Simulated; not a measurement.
Start of a relaxation of (BeS)7/(ZnO)7 zinc blende (110) superlattice on BeS (ZnO held in this type, which need not be the stable form):

```xyz
28
Lattice="3.4479 0.0000 0.0000 0.0000 4.8760 0.0000 0.0000 0.0000 23.1244" Properties=species:S:1:pos:R:3 pbc="T T T"
Be     0.0000     0.0000     0.0000
S      1.7240     1.2190     0.0000
Be     1.7240     2.4380     1.7240
S      0.0000     3.6570     1.7240
Be     0.0000     0.0000     3.4479
S      1.7240     1.2190     3.4479
Be     1.7240     2.4380     5.1719
S      0.0000     3.6570     5.1719
Be     0.0000     0.0000     6.8958
S      1.7240     1.2190     6.8958
Be     1.7240     2.4380     8.6198
S      0.0000     3.6570     8.6198
Be     0.0000     0.0000    10.3437
S      1.7240     1.2190    10.3437
Zn     1.7240     2.4380    11.9955
O      0.0000     3.6570    11.9955
Zn     0.0000     0.0000    13.5750
O      1.7240     1.2190    13.5750
Zn     1.7240     2.4380    15.1545
O      0.0000     3.6570    15.1545
Zn     0.0000     0.0000    16.7341
O      1.7240     1.2190    16.7341
Zn     1.7240     2.4380    18.3136
O      0.0000     3.6570    18.3136
Zn     0.0000     0.0000    19.8931
O      1.7240     1.2190    19.8931
Zn     1.7240     2.4380    21.4726
O      0.0000     3.6570    21.4726
```

Level of theory: PBE (plane waves to 420 eV, PAW). Scalar-relativistic, without spin–orbit coupling. Its k-point mesh 7×5×1, Fermi–Dirac width 0.01 eV.

Held fixed: cell quantities a, b, angles; free forces relaxed under 0.02 eV/Å.

Question: What does it relax into, and how much energy is released?

Answer: The energy falls by 2.029 eV, and the end has space group Pmm2, which the start had and the run cannot lower.

```xyz
28
Lattice="3.4479 0.0000 0.0000 0.0000 4.8760 0.0000 0.0000 0.0000 22.8721" Properties=species:S:1:pos:R:3 pbc="T T T"
Be     0.0000    -0.2391    -0.1951
S      1.7240     1.0084    -0.0040
Be     1.7240     2.2284     1.7035
S      0.0000     3.4485     1.6351
Be     0.0000    -0.2147     3.3780
S      1.7240     1.0026     3.4029
Be     1.7240     2.2247     5.1154
S      0.0000     3.4437     5.1154
Be     0.0000    -0.2147     6.8529
S      1.7240     1.0026     6.8280
Be     1.7240     2.2284     8.5274
S      0.0000     3.4485     8.5958
Be     0.0000    -0.2391    10.4260
S      1.7240     1.0084    10.2348
Zn     1.7240     2.6492    11.8681
O      0.0000     3.8150    11.8065
Zn     0.0000     0.2662    13.3987
O      1.7240     1.4010    13.4629
Zn     1.7240     2.7077    15.0005
O      0.0000     3.8548    14.9717
Zn     0.0000     0.2653    16.5515
O      1.7240     1.4089    16.5515
Zn     1.7240     2.7077    18.1024
O      0.0000     3.8548    18.1312
Zn     0.0000     0.2662    19.7042
O      1.7240     1.4010    19.6400
Zn     1.7240     2.6492    21.2348
O      0.0000     3.8150    21.2965
```
